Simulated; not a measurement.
## A computed series for MoSe2: response to strain

Consider MoSe₂ in the 2H-MoS2 type structure (space group P6_3/mmc, No. 194; a = 3.305 Å, c = 13.091 Å; layered, stacked along the Cartesian z axis). Axes: x lies along a and z along c of the hexagonal cell.

Strains are applied to the cell and any free atomic positions relax; under biaxial strain the out-of-plane vector relaxes too.

Calculations: unnamed code, r2SCAN+rVV10, PAW, cutoff 500 eV, scalar-relativistic without spin-orbit coupling, earlier PAW set.

Notes on the quantities. electron mass: principal values. The points (0.182, 0.182, 0) and (0.182, 0.364, 0) are the same valley on the line Γ–K, written for two choices of the in-plane cell vectors.

```tsv
change	band gap	electron mass	gap character	smallest direct gap	volume per atom
base	0.98 eV	0.50, 0.53, 0.77 mₑ (off the special points)	indirect, Γ → k = (0.182, 0.182, 0) in the run's primitive reciprocal basis	1.49 eV	20.64 Å³
biaxial strain −3.43 %, plane normal [001], relaxed out of plane	1.11 eV	0.41, 0.43, 0.58 mₑ (off the special points)	indirect, K → k = (0.182, 0.364, 0) in the run's primitive reciprocal basis	1.81 eV	19.57 Å³
biaxial strain +1.12 %, plane normal [001], relaxed out of plane	0.94 eV	–	indirect, Γ → K	1.38 eV	20.99 Å³
biaxial strain +4.55 %, plane normal [001], relaxed out of plane	0.39 eV	–	indirect, Γ → K	1.11 eV	22.10 Å³
isotropic strain −2.91 %	0.86 eV	0.40, 0.41, 0.58 mₑ (off the special points)	indirect, Γ → k = (0.182, 0.182, 0) in the run's primitive reciprocal basis	1.77 eV	18.89 Å³
isotropic strain −2.71 %	0.87 eV	0.41, 0.42, 0.59 mₑ (off the special points)	indirect, Γ → k = (0.182, 0.182, 0) in the run's primitive reciprocal basis	1.75 eV	19.01 Å³
```

Effective masses come from finite differences of ±0.01 Å⁻¹. Stability against distortions was not tested.
